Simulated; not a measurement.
For AlB2-type YB2, PBEsol (PAW) gives:

- lattice constant a = 3.273 Å
- c axis length = 3.824 Å

What does PBE-D3(BJ) (PAW) give for the same quantities?


- lattice constant a: 3.266 Å (drops by 0.2 %)
- lattice parameter c: 3.829 Å (rises by 0.1 %)

Changes are worked out from the printed values.

Unless a cell is named, each level is at its own relaxed cell (PBEsol 11.83, PBE-D3(BJ) 11.79 Å³/atom).

The program's density-functional and Hartree–Fock values are scalar-relativistic unless marked +SOC, with PAW data made under PBE.
